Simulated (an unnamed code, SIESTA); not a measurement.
Code comparison for CoBiO3 (P4mm, 5 atoms in the cell)

Self-consistent single point without magnetic moments: the unnamed code held them at zero, and SIESTA started from zero and ended with no total moment. The real tetragonal compound is a high-spin antiferromagnet with a cell much more elongated along c than this one, so these forces and the pressure aren't those of its ground state.

```
CoBiO3
1.0
    3.71587     0.00000     0.00000
    0.00000     3.71587     0.00000
    0.00000     0.00000     4.01158
Co Bi O
1 1 3
Direct
  0.50000   0.50000   0.62281
  0.00000   0.00000   0.05096
  0.50000   0.00000   0.69608
  0.00000   0.50000   0.69608
  0.50000   0.50000   0.16257
```

Shared settings, as the unnamed code writes them: kpoints.mp_grid.grid = 9 9 9; magnetization.spin_orbit = true; scf.occupations.method = fermi_dirac; scf.occupations.width = 0.0073 Ry. Potentials and cutoffs stand in the table.

| code | model | pressure (GPa) | largest force (eV/Å) | cutoff |
|---|---|---|---|---|
| unnamed code | PBEsol with spin-orbit coupling, PAW files made with PBE | 0.51 | 0.295 | default |
| SIESTA | GGA PBEsol with spin-orbit coupling, numerical atomic orbitals DZP, PseudoDojo PBEsol fully relativistic norm-conserving potentials (rewritten from UPF to PSML) | – | 0.839 | grid 400 Ry |

Size of the force on each atom (eV/Å): Sizes of forces hide their directions.

```tsv
code	Co1	Bi2	O3	O4	O5
unnamed code	0.295	0.218	0.050	0.050	0.024
SIESTA	0.497	0.839	0.025	0.025	0.293
```

A dash marks a value that a program does not give, or that is left out as unsure.

The spread over the programs that give each value: largest force within 0.544 eV/Å.

SIESTA uses small atom-centred bases, whose incompleteness enters pressures, forces and empty levels differently from a plane-wave cutoff.

The starting cell comes from a database of computed structures (which also holds hypothetical and non-ambient phases and stackings), without a prior relaxation at this level. Its lattice was rescaled by a random factor within 2.5 % of one.

Keys are those of the unnamed code.
